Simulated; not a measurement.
**InP under a change: tensor shear ε_xy = +1.22 %**

The reference is InP in the zinc blende structure (space group F-43m, No. 216; a = 5.960 Å). Axes: x, y, z lie along the cube axes.

It is then changed as follows: a pure shear with ε_xy = ε_yx = 0.0122; the atoms relax in the strained cell.

Level of theory: PBE/PAW, scalar-relativistic without spin-orbit coupling, earlier PAW set. k-mesh 10×10×10 (Γ-centred); smearing 0.05 eV (Fermi–Dirac).

The shortest interatomic distance decreases by 0.0075 Å (2.581 Å → 2.573 Å) and the energy goes up by 2.0 meV/atom. The pressure (mean of the normal stresses, compression positive) hardly moves (0.00 GPa against 0.01 GPa) and the band gap shrinks by 0.08 eV to 0.36 eV. The gap character remains direct at Γ and the electron mass (principal values) goes from 0.037 mₑ (at Γ) to 0.034, 0.037, 0.038 mₑ (at Γ). The valence-band top at Γ (three highest levels, from the VBM) goes from 0.00, 0.00, 0.00 eV to 0.00, -0.08, -0.14 eV and the valley order (the lowest conduction-band minima on the path, energy above the VBM, named in the base's zone) changes from Γ 0.44 eV; L along ⟨111⟩ 1.38 eV; X along ⟨100⟩ 1.85 eV to Γ 0.36 eV; L along [1-1-1] 1.21 eV; L along [111] 1.41 eV; X along [001] 1.71 eV. The stress (xx, yy, zz, yz, xz, xy; compression positive) amounts to (0.01, 0.01, -0.01, 0.00, 0.00, -1.01) GPa.

Final structure:

```
CELL_PARAMETERS angstrom
      0.03635     2.97990     2.97990
      2.97990     0.03635     2.97990
      3.01625     3.01625     0.00000
ATOMIC_POSITIONS crystal
  P  0.75194 0.75194 0.74806
  In 0.99806 0.99806 0.00194
```

Effective masses come from finite differences of ±0.01 Å⁻¹. One number stands for values within 4 % of each other. Whether these cells are dynamically stable was not tested. Labels are those of the standard path for the cell's own space group.
